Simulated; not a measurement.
A junction of GaP and GaAs (zinc blende or diamond type) with the (001) plane, the lattice of GaAs, an extra in-plane strain of -1 %, plain interfaces has a valence offset of +0.21 eV and a conduction offset of -0.55 eV (GaAs less GaP; cell of 6/6 layers).

Plane-wave PAW runs of the program at 420 eV without spin–orbit coupling: superlattices relaxed at PBE give the line-up of the potential, and HSE06 the edges of the strained bulks, on coarser meshes and at the points of PBE's edges. Conduction edges are the lowest valleys, and lattices are PBE's, which mostly lie over measured ones. Materials are held in the type named, stable or not, and perovskites are cubic and untilted by symmetry.

The pair is picked from cases where an offset moves by 0.05 eV or more; larger jumps than 0.2 eV per 1 % of strain, or 0.6 eV, are left out as doubtful line-ups.

Problem. How do they change on going to an extra in-plane strain of -2 %, all else kept?

Solution. The valence offset moves by +0.12 eV to +0.33 eV, and the conduction offset stays within 0.05 eV, at -0.54 eV.
